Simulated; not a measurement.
# A computed series for TiAl: response to strain

Take TiAl (space group P4/mmm, No. 123; a = 2.797 Å, c = 4.032 Å) as the base. Axes: x, y, z lie along a, b, c of the conventional cell.

Strains are applied to the cell and any free atomic positions relax; under biaxial strain the out-of-plane vector relaxes too; under stress the whole cell relaxes.

Computed with Kohn–Sham DFT with the PBEsol functional, run with PAW and 420 eV plane waves, spin-orbit coupling left out.

Notes on the quantities. pressure: mean of the normal stresses, compression positive.

```csv
case,volume per atom,pressure,space group
base,15.78 Å³,0.0 GPa,P4/mmm (No. 123)
"biaxial strain −2.76 %, plane normal [001], relaxed out of plane",15.35 Å³,3.5 GPa,P4/mmm (No. 123)
"biaxial strain −2.15 %, plane normal [001], relaxed out of plane",15.44 Å³,2.7 GPa,P4/mmm (No. 123)
"biaxial strain −0.82 %, plane normal [001], relaxed out of plane",15.65 Å³,1.0 GPa,P4/mmm (No. 123)
uniaxial strain ε_yy = +4.86 %,16.54 Å³,-5.1 GPa,Pmmm (No. 47)
uniaxial strain ε_zz = −0.91 %,15.63 Å³,1.1 GPa,P4/mmm (No. 123)
uniaxial strain ε_zz = +1.16 %,15.96 Å³,-1.3 GPa,P4/mmm (No. 123)
tensor shear ε_yz = −3.55 %,15.76 Å³,0.7 GPa,P2/m (No. 10)
"uniaxial stress, 3 GPa compression along z",15.64 Å³,–,P4/mmm (No. 123)
"uniaxial stress, 2 GPa compression along z",(withheld),–,P4/mmm (No. 123)
```

Q: Some entries are withheld; estimate them.

A: 
- uniaxial stress, 2 GPa compression along z, volume per atom: 15.69 Å³

Without a gap, meshes like the base's 17×17×12 leave anisotropic stresses uncertain by several tenths of a GPa, and small strain energies with them. Stability under load was not tested beyond the relaxation. The final runs are not spin-polarised.
